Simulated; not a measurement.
The parent structure is ZnO in the wurtzite structure (space group P6_3mc, No. 186; a = 3.231 Å, c = 5.216 Å).

Structures relaxed with DFT with PBEsol, PAW potentials and a 420 eV plane-wave cutoff, no SOC, earlier PAW set.

Base:

Simulated powder pattern, Cu Kα1, λ = 1.54056 Å (kinematic, ideal powder, no thermal factors, no anomalous dispersion; the 10 strongest lines at most, above 2 %, up to 2θ = 90°):

```
2θ (°)  I/Imax (%)    hkl
------  ----------  -----
31.96           51  (100)
34.36           39  (002)
36.41          100  (101)
47.63           23  (102)
56.96           34  (110)
62.88           34  (103)
66.82          5.0  (200)
68.24           28  (112)
69.51           15  (201)
89.94           12  (203)
```

The change: every Zn is replaced by Ti, then cell and atoms are relaxed.

After the change:

Simulated powder pattern, Cu Kα1, λ = 1.54056 Å (kinematic, ideal powder, no thermal factors, no anomalous dispersion; the 10 strongest lines at most, above 2 %, up to 2θ = 90°):

```
2θ (°)  I/Imax (%)    hkl
------  ----------  -----
29.74           33  (002)
34.82           47  (100)
38.00          100  (101)
46.43           14  (102)
58.35           49  (103)
61.75          5.8  (004)
62.43           26  (110)
70.66           14  (112)
72.89          4.9  (104)
75.47           11  (201)
```

The indices refer to each structure's own conventional cell; one index is shown for lines that coincide.

Stability against distortions was not tested. As relaxed here, TiO is a hypothetical phase, not in the database extracts checked. The final runs are not spin-polarised. TiO changed shape or symmetry markedly on relaxing and may have left the parent's structure type.
